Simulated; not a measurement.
Starting geometry of a relaxation of a model of amorphous Si20Al2P2O48, as a machine-learned potential (CHGNet) left it. It is a model cell: composition and starting density were chosen by hand, and all elements were melted together.

```
AlO24PSi10
1.0
   10.25967     0.00000     0.00000
    0.00000    10.25967     0.00000
    0.00000     0.00000    10.25967
Si Al P O
20 2 2 48
Direct
  0.37342   0.55117   0.80970
  0.66125   0.44698   0.83868
  0.33485   0.11186   0.11466
  0.53874   0.95861   0.79142
  0.37884   0.29639   0.47154
  0.76093   0.17957   0.83101
  0.86926   0.64605   0.86978
  0.63522   0.76789   0.55600
  0.00339   0.94636   0.26804
  0.11073   0.95151   0.99727
  0.76103   0.32912   0.08483
  0.57796   0.17482   0.25931
  0.18243   0.80489   0.44311
  0.01416   0.47237   0.07745
  0.19763   0.08638   0.39187
  0.44572   0.76213   0.00071
  0.71043   0.91278   0.30403
  0.00701   0.05583   0.72223
  0.38584   0.58981   0.52197
  0.93056   0.78954   0.62130
  0.18383   0.71584   0.14264
  0.29680   0.14671   0.70513
  0.23481   0.32710   0.95488
  0.70922   0.71790   0.09913
  0.11759   0.81937   0.28746
  0.04154   0.06358   0.36822
  0.89583   0.39003   0.14438
  0.62386   0.84510   0.41675
  0.66303   0.05691   0.81366
  0.58966   0.85113   0.68253
  0.68176   0.06687   0.31001
  0.05916   0.75798   0.52972
  0.28388   0.46429   0.91477
  0.25686   0.02284   0.00868
  0.79669   0.74872   0.97335
  0.92690   0.94661   0.63638
  0.51312   0.48300   0.80260
  0.11038   0.56248   0.16323
  0.37381   0.69211   0.87681
  0.89783   0.16736   0.75218
  0.13808   0.10342   0.64986
  0.38332   0.45335   0.44137
  0.23378   0.23800   0.84046
  0.24560   0.94999   0.46694
  0.50882   0.89253   0.93517
  0.53497   0.64331   0.54150
  0.68005   0.43258   0.99547
  0.26432   0.07493   0.24857
  0.40667   0.02468   0.74205
  0.29595   0.69590   0.44140
  0.01515   0.99822   0.12015
  0.77094   0.63004   0.19391
  0.67427   0.85802   0.15695
  0.11741   0.79616   0.01048
  0.35023   0.75798   0.12640
  0.32075   0.26966   0.06717
  0.66494   0.29422   0.20474
  0.49074   0.10578   0.14228
  0.48659   0.22684   0.37687
  0.57434   0.67194   0.04233
  0.79199   0.73309   0.56554
  0.69349   0.30976   0.76799
  0.96332   0.54817   0.94837
  0.95574   0.72224   0.76278
  0.23371   0.23343   0.43496
  0.31434   0.56501   0.66380
  0.86704   0.88646   0.31696
  0.09869   0.34587   0.01372
  0.39321   0.26199   0.62262
  0.75740   0.56416   0.79141
  0.04363   0.99426   0.86392
  0.78927   0.20415   0.98791
```

The numbers are results of PBE, scalar-relativistic without spin-orbit coupling (plane waves to 420 eV, PAW), not measurements. Sampling: the zone centre alone; Fermi-Dirac width 0.02 eV; no spin polarisation. The cell may change its volume and shape.

Neighbours within Si-Si 2.60 Å, Si-Al 2.55 Å, Si-P 2.55 Å, Si-O 1.94 Å, Al-Al 2.66 Å, Al-P 2.51 Å, Al-O 2.24 Å, P-P 2.50 Å, P-O 2.08 Å, O-O 1.58 Å count as bonded. Two cations that share two anions don't count as bonded, nor two that share one unless they lie closer than Si-Si 2.38 Å, Si-Al 2.48 Å, Si-P 2.33 Å, Al-Al 2.59 Å, Al-P 2.44 Å, P-P 2.29 Å.

Q: What does the relaxation do?

A: The energy falls by 9 meV/atom in 11 steps, and the largest force component goes from 0.21 to 0.017 eV/Å. The run converged. The volume changes by +3.0 %, to 1112.3 Å³ (the energy change holds a step of up to some meV/atom where a fresh plane-wave basis is taken at the new cell). Stress components of up to 0.0 GPa stay. Mean coordination at one set of cut-offs (metal atoms count anions alone where O, N, F or Cl are present): Si 4.00 to 4.00, Al 4.00 to 4.00, P 4.00 to 4.00, O 2.00 to 2.00. A later run seeded with moments lost them.

Q: How do the atoms move (Å, apart from the cell's own change and a common shift)?

A: 
| atom | dx | dy | dz |
|---|---|---|---|
| O41 | 0.16 | -0.17 | 0.15 |
| O26 | 0.01 | -0.19 | 0.14 |
| O49 | 0.08 | 0.12 | 0.18 |
| O31 | -0.17 | -0.09 | -0.11 |
| O27 | -0.08 | 0.12 | -0.15 |
| O71 | -0.10 | 0.05 | 0.15 |
| O39 | 0.16 | -0.05 | -0.09 |
| O40 | 0.17 | 0.05 | 0.04 |
| O36 | 0.00 | 0.02 | 0.18 |
| O47 | -0.13 | -0.09 | -0.03 |
| O44 | 0.10 | -0.05 | -0.12 |
| Si18 | 0.06 | -0.03 | 0.14 |
| O38 | -0.01 | 0.04 | -0.15 |
| O50 | -0.09 | -0.07 | 0.10 |
| O37 | 0.04 | -0.10 | -0.11 |
| Si14 | 0.00 | 0.05 | -0.14 |
| O63 | 0.09 | 0.03 | -0.12 |
| O32 | -0.08 | 0.12 | -0.03 |
| O61 | -0.07 | 0.10 | 0.07 |
| Al22 | 0.12 | 0.02 | 0.08 |
| O55 | -0.01 | 0.01 | -0.14 |
| O33 | 0.11 | 0.02 | 0.08 |
| O65 | -0.01 | -0.10 | 0.09 |
| O51 | 0.00 | -0.04 | 0.13 |
| O29 | 0.12 | 0.01 | -0.05 |
| O62 | 0.13 | 0.01 | 0.01 |
| O30 | -0.09 | 0.08 | -0.03 |
| O66 | -0.03 | -0.10 | 0.08 |
| O52 | -0.11 | -0.03 | -0.05 |
| O58 | -0.06 | 0.08 | -0.08 |
| O43 | 0.10 | 0.07 | 0.01 |
| O35 | 0.11 | -0.02 | 0.05 |
| Al21 | -0.04 | 0.06 | -0.09 |
| O48 | -0.08 | 0.08 | -0.02 |
| Si9 | 0.01 | -0.09 | 0.08 |
| Si16 | 0.06 | -0.02 | -0.10 |
| O69 | 0.08 | -0.05 | -0.06 |
| Si6 | 0.10 | 0.05 | -0.02 |
| Si3 | -0.07 | 0.08 | -0.02 |
| Si19 | -0.08 | -0.04 | 0.06 |
| Si11 | -0.05 | 0.01 | -0.09 |
| O46 | -0.08 | 0.04 | 0.05 |
| O57 | 0.06 | -0.08 | -0.02 |
| Si20 | -0.05 | 0.07 | 0.05 |
| O70 | 0.02 | 0.01 | 0.10 |
| Si17 | -0.09 | -0.04 | -0.03 |
| Si8 | -0.07 | 0.06 | 0.01 |
| Si1 | 0.08 | -0.05 | -0.02 |
| O42 | -0.04 | -0.03 | 0.08 |
| Si10 | -0.06 | 0.03 | 0.06 |
| O67 | -0.09 | -0.01 | 0.02 |
| O59 | -0.04 | 0.02 | -0.08 |
| Si12 | -0.05 | -0.04 | -0.06 |
| O72 | 0.02 | 0.05 | -0.06 |
| O60 | 0.01 | 0.00 | -0.08 |
| O34 | -0.04 | 0.07 | 0.01 |
| O68 | -0.03 | 0.03 | -0.07 |
| O54 | -0.05 | 0.06 | 0.00 |
| O53 | -0.03 | -0.07 | 0.01 |
| O45 | 0.07 | 0.00 | -0.03 |
| Si15 | 0.03 | -0.07 | 0.02 |
| Si4 | 0.05 | 0.05 | 0.01 |
| O56 | -0.06 | 0.04 | 0.00 |
| O28 | -0.07 | -0.01 | 0.03 |
| Si7 | 0.06 | 0.01 | 0.01 |
| O25 | 0.01 | -0.06 | 0.00 |
| O64 | 0.00 | 0.04 | -0.03 |
| Si2 | 0.01 | -0.05 | 0.00 |
| P23 | 0.03 | 0.03 | 0.01 |
| Si13 | 0.01 | -0.02 | -0.03 |
| P24 | -0.01 | -0.03 | -0.01 |
| Si5 | 0.00 | -0.02 | 0.01 |
